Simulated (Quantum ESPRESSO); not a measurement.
# A self-consistent single point of Al2O3 (R-3c, 10 atoms in the cell) with Quantum ESPRESSO

Method: PBE, PseudoDojo standard norm-conserving (PBE) pseudopotentials (plane waves; Quantum ESPRESSO).

Input as run:

```fortran
&CONTROL
   calculation = 'scf',
   prefix = 'scf',
   outdir = './out',
   pseudo_dir = './',
   tprnfor = .true.,
   tstress = .true.,
/
&SYSTEM
   ibrav = 5,
   A = 5.1396380727,
   cosAB = 0.569428132793,
   nat = 10,
   ntyp = 2,
   ecutwfc = 85,
   occupations = 'smearing',
   smearing = 'gauss',
   degauss = 0.00147,
/
&ELECTRONS
   conv_thr = 1.0d-8,
   mixing_beta = 0.3,
/
ATOMIC_SPECIES
Al    26.9815  Al.upf
O     15.9990  O.upf
ATOMIC_POSITIONS {crystal}
Al    0.1479000000    0.1479000000    0.1479000000
Al    0.8521000000    0.8521000000    0.8521000000
Al    0.3521000000    0.3521000000    0.3521000000
Al    0.6479000000    0.6479000000    0.6479000000
O     0.9438600000    0.5561400000    0.2500000000
O     0.0561400000    0.4438600000    0.7500000000
O     0.2500000000    0.9438600000    0.5561400000
O     0.7500000000    0.0561400000    0.4438600000
O     0.5561400000    0.2500000000    0.9438600000
O     0.4438600000    0.7500000000    0.0561400000
K_POINTS {automatic}
4 4 4  0 0 0
```

Log, with long lists cut:

```
     G-vector sticks info
     --------------------
     sticks:   dense  smooth     PW     G-vecs:    dense   smooth      PW
     Sum        2101    2101    597                61057    61057    9289

     bravais-lattice index     =            5
     lattice parameter (alat)  =       9.7125  a.u.
     unit-cell volume          =     576.9400 (a.u.)^3
     number of atoms/cell      =           10
     number of atomic types    =            2
     number of electrons       =        48.00
     number of Kohn-Sham states=           29
     kinetic-energy cutoff     =      85.0000  Ry
     charge density cutoff     =     340.0000  Ry
     scf convergence threshold =      1.0E-08
     mixing beta               =       0.3000
     number of iterations used =            8  plain     mixing
     Exchange-correlation= PBE
                           (   1   4   3   4   0   0   0)

     crystal axes: (cart. coord. in units of alat)
               a(1) = (   0.463989  -0.267884   0.844365 )
               a(2) = (   0.000000   0.535769   0.844365 )
               a(3) = (  -0.463989  -0.267884   0.844365 )

     reciprocal axes: (cart. coord. in units 2 pi/alat)
               b(1) = (  1.077611 -0.622159  0.394774 )
               b(2) = (  0.000000  1.244318  0.394774 )
               b(3) = ( -1.077611 -0.622159  0.394774 )

     ./Al.upf
     Pseudo is Norm-conserving + core correction, Zval =  3.0
     Using radial grid of 1876 points,  6 beta functions with:

     ./O.upf
     Pseudo is Norm-conserving + core correction, Zval =  6.0
     Using radial grid of  936 points,  5 beta functions with:

     atomic species   valence    mass     pseudopotential
     Al                3.00    26.98150     Al( 1.00)
     O                 6.00    15.99900     O ( 1.00)

     12 Sym. Ops., with inversion, found ( 6 have fractional translation)

   Cartesian axes

     site n.     atom                  positions (alat units)
         1        Al     tau(   1) = (   0.0000000  -0.0000000   0.3746447  )
         2        Al     tau(   2) = (   0.0000000  -0.0000000   2.1584500  )
         3        Al     tau(   3) = (   0.0000000  -0.0000000   0.8919026  )
         4        Al     tau(   4) = (   0.0000000  -0.0000000   1.6411921  )
         5        O      tau(   5) = (   0.3219435  -0.0218540   1.4776386  )
         6        O      tau(   6) = (  -0.3219435   0.0218540   1.0554561  )
         7        O      tau(   7) = (  -0.1420456   0.2897383   1.4776386  )
         8        O      tau(   8) = (   0.1420456  -0.2897383   1.0554561  )
         9        O      tau(   9) = (  -0.1798979  -0.2678843   1.4776386  )
        10        O      tau(  10) = (   0.1798979   0.2678843   1.0554561  )

     number of k points=    13  Gaussian smearing, width (Ry)=  0.0015
                       cart. coord. in units 2pi/alat
        k(    1) = (   0.0000000   0.0000000   0.0000000), wk =   0.0312500
        k(    2) = (  -0.2694028  -0.1555398   0.0986935), wk =   0.1875000
        k(    3) = (   0.5388057   0.3110796  -0.1973870), wk =   0.0937500
   [... 10 lines left out ...]

     Dense  grid:    61057 G-vectors     FFT dimensions: (  60,  60,  60)

     Initial potential from superposition of free atoms

     starting charge      47.9902, renormalised to      48.0000

     Self-consistent Calculation

     iteration #  1     ecut=    85.00 Ry     beta= 0.30
     Davidson diagonalization with overlap
     ethr =  1.00E-02,  avg # of iterations =  3.0

     total energy              =    -218.03321765 Ry
     estimated scf accuracy    <       1.98254110 Ry

     iteration #  2     ecut=    85.00 Ry     beta= 0.30
     Davidson diagonalization with overlap
     ethr =  4.13E-03,  avg # of iterations =  2.0

     total energy              =    -218.20469252 Ry
     estimated scf accuracy    <       0.18463045 Ry

     iteration #  3     ecut=    85.00 Ry     beta= 0.30
     Davidson diagonalization with overlap
     ethr =  3.85E-04,  avg # of iterations =  5.7

     total energy              =    -218.24018792 Ry
     estimated scf accuracy    <       0.02738957 Ry

   [... 6 blocks of this kind left out ...]

     iteration # 10     ecut=    85.00 Ry     beta= 0.30
     Davidson diagonalization with overlap
     ethr =  1.01E-10,  avg # of iterations =  3.5

     total energy              =    -218.24166320 Ry
     estimated scf accuracy    <       0.00000001 Ry

     iteration # 11     ecut=    85.00 Ry     beta= 0.30
     Davidson diagonalization with overlap
     ethr =  2.73E-11,  avg # of iterations =  2.2

     End of self-consistent calculation

          k = 0.0000 0.0000 0.0000 (  7657 PWs)   bands (ev):

   -11.4816  -9.1674  -8.8875  -8.8875  -8.5682  -8.5682   0.7944   1.7812
     2.1443   2.1443   3.2540   3.3666   3.3666   4.3822   4.7271   6.2332
     6.2332   6.3660   6.3660   7.1614   7.1614   7.6046   7.6046   7.6376
    13.8443  16.7787  18.3585  19.1670  19.2914

          k =-0.2694-0.1555 0.0987 (  7638 PWs)   bands (ev):

   -11.1664  -9.4240  -8.9631  -8.9337  -8.7056  -8.6021   1.0650   1.5806
     1.7760   2.6063   3.0970   3.5054   4.7556   4.9992   5.3454   5.6070
     5.8454   6.2207   6.2784   6.3483   6.8918   7.2062   7.4981   7.5326
    15.0851  17.6800  17.7566  18.4008  18.5844

   [... 11 blocks of this kind left out ...]

     the Fermi energy is    12.2701 ev

!    total energy              =    -218.24166320 Ry
     estimated scf accuracy    <          1.8E-09 Ry
     smearing contrib. (-TS)   =      -0.00000000 Ry
     internal energy E=F+TS    =    -218.24166320 Ry

     The total energy is F=E-TS. E is the sum of the following terms:
     one-electron contribution =     -35.54641965 Ry
     hartree contribution      =      53.51644541 Ry
     xc contribution           =     -60.34874880 Ry
     ewald contribution        =    -175.86294017 Ry

     convergence has been achieved in  11 iterations

     Forces acting on atoms (cartesian axes, Ry/au):

     atom    1 type  1   force =     0.00000000    0.00000000    0.00090979
     atom    2 type  1   force =    -0.00000000   -0.00000000   -0.00090979
     atom    3 type  1   force =     0.00000000    0.00000000   -0.00090979
     atom    4 type  1   force =     0.00000000    0.00000000    0.00090979
     atom    5 type  2   force =    -0.00015391    0.00026658    0.00000000
     atom    6 type  2   force =     0.00015391   -0.00026658   -0.00000000
     atom    7 type  2   force =    -0.00015391   -0.00026658   -0.00000000
     atom    8 type  2   force =     0.00015391    0.00026658    0.00000000
     atom    9 type  2   force =     0.00030782    0.00000000    0.00000000
     atom   10 type  2   force =    -0.00030782    0.00000000   -0.00000000

     Total force =     0.001970     Total SCF correction =     0.000018

          total   stress  (Ry/bohr**3)                   (kbar)     P=       46.42
   0.00032691   0.00000000   0.00000000           48.09        0.00        0.00
   0.00000000   0.00032691   0.00000000            0.00       48.09        0.00
   0.00000000   0.00000000   0.00029292            0.00        0.00       43.09

   JOB DONE.
```

The run converged in 11 iterations.

The starting cell comes from a database of computed structures (which also holds hypothetical and non-ambient phases and stackings), without a prior relaxation at this level. Its lattice was rescaled by a random factor within 2.5 % of one. With a pressure of about 5 GPa the cell is away from its equilibrium volume at this level.

Cost on one core of a shared machine: roughly 30 s.
